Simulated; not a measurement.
Consider LaF3 (space group P6_3/mmc, No. 194; a = 4.129 Å, c = 7.287 Å).

The change: the cell is scaled by 0.9865 in all directions, atoms relaxed at fixed cell.

Levels (PAW): PBEsol (420 eV, no SOC); r2SCAN (500 eV, without spin-orbit coupling).

The geometry is relaxed with PBEsol.

| Item | Result |
|---|---|
| PBEsol gap character | indirect, Γ → K |
| PBEsol lowest conduction level above the VBM at special points | K 6.21 eV; H 6.22 eV; M 6.28 eV; Γ 6.30 eV |
| PBEsol pressure | 5.46 GPa |

Question: How does going to r2SCAN change the gap character, lowest conduction level above the VBM at special points and pressure?

Answer: The gap remains indirect, from Γ to a point on the K–Γ line close to K; the lowest conduction level above the VBM at special points becomes K 7.08 eV; H 7.09 eV; M 7.13 eV; Γ 7.17 eV (PBEsol: K 6.21 eV; H 6.22 eV; M 6.28 eV; Γ 6.30 eV); the pressure goes up by 3.375 GPa to 8.84 GPa.

Single points use the geometry relaxed with PBEsol. Their cutoffs differ, which shifts pressures a little. The cells carry an imposed strain or load. This small hexagonal cell idealises the trigonal tysonite structure (P-3c1) that LaF3 takes at room temperature; stability against distortions was not tested.
